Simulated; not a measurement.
## ZnSe: response to strain

Start from ZnSe in the zinc blende structure (space group F-43m, No. 216; a = 5.633 Å). Axes: x, y, z lie along the cube axes.

Strains are applied to the cell and any free atomic positions relax; under biaxial strain the out-of-plane vector relaxes too.

Method: plane-wave PAW DFT at the PBEsol level (unnamed code 420 eV), without spin-orbit coupling.

| biaxial strain, plane normal [001], relaxed out of plane (%) | out-of-plane strain (%) |
|---|---|
| 0 | 0.00 |
| 0.5 | -0.60 |
| 1 | -1.20 |
| 1.5 | -1.81 |
| 2 | ? |
| 2.5 | -3.05 |
| 3 | -3.67 |

Task: Fit ε⊥ = −νε + γε² (strains in %) to the rows shown and predict the withheld row.

Result: Least squares on the printed values gives ν = 1.19 (the biaxial Poisson response) and γ = -0.011 (largest residual 0.00 %); this predicts -2.43 %, and the run gives -2.43 %, in agreement.

No phonon test of stability was made.
